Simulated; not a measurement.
**HgS: response to strain**

The parent structure is HgS in the zinc blende structure (space group F-43m, No. 216; a = 5.812 Å). Axes: x, y, z lie along the cube axes.

Strains are applied to the cell and any free atomic positions relax.

The values are results of LDA (plane waves to 420 eV, PAW, spin-orbit coupling left out), not measurements.

Candidates:
(a) tensor shear ε_xy = +0.57 %
(b) tensor shear ε_xy = +1.43 %
(c) tensor shear ε_xy = +2.00 %

Notes on the quantities. energy relative to the base: free energy F.

### Question
Order them by energy relative to the base, lowest first.

### Answer
(a) tensor shear ε_xy = +0.57 % (+0.2 meV/atom), (b) tensor shear ε_xy = +1.43 % (+1.6 meV/atom), (c) tensor shear ε_xy = +2.00 % (+3.1 meV/atom)

Whether these cells are dynamically stable was not tested. All final runs are without spin polarisation.

The program is a quantum-chemistry and plane-wave code.
